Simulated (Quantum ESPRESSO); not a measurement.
## How a calculation on the (101) slab of Pb (cut from a parent of space group no. 225; 12 atoms in the cell) responds to its settings

```
CELL_PARAMETERS angstrom
      5.11076     0.00000     0.00000
      0.00000     7.22770     0.00000
      0.00000     0.00000    22.82030
ATOMIC_POSITIONS crystal
  Pb 0.00000 0.62500 0.38405
  Pb 0.50000 0.37500 0.30674
  Pb 0.00000 0.12500 0.38405
  Pb 0.50000 0.87500 0.30674
  Pb 0.00000 0.12500 0.53865
  Pb 0.50000 0.87500 0.46135
  Pb 0.00000 0.62500 0.53865
  Pb 0.50000 0.37500 0.46135
  Pb 0.00000 0.62500 0.69326
  Pb 0.50000 0.37500 0.61595
  Pb 0.00000 0.12500 0.69326
  Pb 0.50000 0.87500 0.61595
```

Base run A: PBE, GBRV 1.5 ultrasoft (PBE) pseudopotentials (Quantum ESPRESSO 7.5), self-consistent single point.

Its settings: ecutwfc = 40 Ry; ecutrho = 200 Ry; occupations = smearing; smearing = marzari-vanderbilt; degauss = 0.0147 Ry; potentials = {Pb: pb_pbe_v1.uspp.F.UPF}; K_POINTS = automatic 4 3 1 0 0 0; tefield = true; dipfield = true; edir = 3; emaxpos = 0.97; eopreg = 0.05; eamp = 0; conv_thr = 1e-10 Ry; mixing_beta = 0.3.

The starting cell comes from a database of computed structures (which also holds hypothetical and non-ambient phases and stackings), without a prior relaxation at this level. The slab is cut from that crystal, and its faces are unrelaxed. Its lattice was rescaled in the plane by a random factor within 2.5 % of one.

ΔF is the free energy per atom less that of run A. 

Run A gave: largest force (eV/Å) 0.417; k-points 7.

Runs:
- B: K_POINTS = automatic 3 2 1 0 0 0
- C: K_POINTS = automatic 3 2 1 1 1 0
- D: K_POINTS = automatic 4 3 1 1 1 0
- E: K_POINTS = automatic 5 3 1 0 0 0
- F: K_POINTS = automatic 5 3 1 1 1 0
- G: K_POINTS = automatic 5 4 1 1 1 0
- H: K_POINTS = automatic 4 3 1 1 0 0

**Question.** What does run G change against A?

**Answer.** The free energy falls by 4.7 meV/atom and the largest force goes from 0.417 to 0.376 eV/Å.

```json
[
 {"run": "A", "ΔF (meV/atom)": "0.00", "largest force (eV/Å)": "0.417", "k-points": "7"},
 {"run": "B", "ΔF (meV/atom)": "48.8", "largest force (eV/Å)": "0.515", "k-points": "4"},
 {"run": "C", "ΔF (meV/atom)": "0.10", "largest force (eV/Å)": "0.278", "k-points": "3"},
 {"run": "D", "ΔF (meV/atom)": "0.29", "largest force (eV/Å)": "0.351", "k-points": "6"},
 {"run": "E", "ΔF (meV/atom)": "3.5", "largest force (eV/Å)": "0.430", "k-points": "8"},
 {"run": "F", "ΔF (meV/atom)": "-5.1", "largest force (eV/Å)": "0.329", "k-points": "8"},
 {"run": "G", "ΔF (meV/atom)": "-4.7", "largest force (eV/Å)": "0.376", "k-points": "10"},
 {"run": "H", "ΔF (meV/atom)": "1.74", "largest force (eV/Å)": "0.359", "k-points": "6"}
]
```
